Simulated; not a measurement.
```xyz
36
Lattice="4.0777 0.0000 0.0000 0.0000 4.0777 0.0000 0.0000 0.0000 49.8975" Properties=species:S:1:pos:R:3 pbc="T T T"
Si     0.0000     0.0000     0.0281
Si     2.0388     0.0000     1.3322
Si     2.0388     2.0388     2.6415
Si     0.0000     2.0388     3.9495
Si     0.0000     0.0000     5.2565
Si     2.0388     0.0000     6.5628
Si     2.0388     2.0388     7.8689
Si     0.0000     2.0388     9.1748
Si     0.0000     0.0000    10.4808
Si     2.0388     0.0000    11.7871
Si     2.0388     2.0388    13.0941
Si     0.0000     2.0388    14.4021
Si     0.0000     0.0000    15.7114
Si     2.0388     0.0000    17.0156
Ge     2.0388     2.0388    18.3835
Ge     0.0000     2.0388    19.8231
Ge     0.0000     0.0000    21.2578
Ge     2.0388     0.0000    22.6944
Ge     2.0388     2.0388    24.1315
Ge     0.0000     2.0388    25.5687
Ge     0.0000     0.0000    27.0056
Ge     2.0388     0.0000    28.4425
Ge     2.0388     2.0388    29.8791
Ge     0.0000     2.0388    31.3158
Ge     0.0000     0.0000    32.7523
Ge     2.0388     0.0000    34.1888
Ge     2.0388     2.0388    35.6253
Ge     0.0000     2.0388    37.0619
Ge     0.0000     0.0000    38.4986
Ge     2.0388     0.0000    39.9354
Ge     2.0388     2.0388    41.3724
Ge     0.0000     2.0388    42.8096
Ge     0.0000     0.0000    44.2466
Ge     2.0388     0.0000    45.6833
Ge     2.0388     2.0388    47.1180
Ge     0.0000     2.0388    48.5576
```

Values marked by level come from PBE (plane waves to 420 eV, PAW); r2SCAN (plane waves to 500 eV, PAW). Geometries and values that name no level are of the first. Scalar-relativistic, without spin–orbit coupling; PBE gaps are too small against experiment. Its k-point mesh 8×8×1, Fermi–Dirac width 0.01 eV.

Problem. This cell holds two materials in layers. Name them, and give its gap.

Solution. A (001) superlattice of 7 double layers of Si and 11 of Ge (both in the diamond structure), in-plane lattice that of Ge; the cell holds Si14Ge22.
* **strain of bulk Si held on this lattice, in plane and along the normal**: +5.42 %, then -4.19 %
* **PBE gap of the superlattice over the mesh and listed points off it**: under 0.05 eV
* **r2SCAN gap of the superlattice over the mesh and listed points off it**: under 0.05 eV
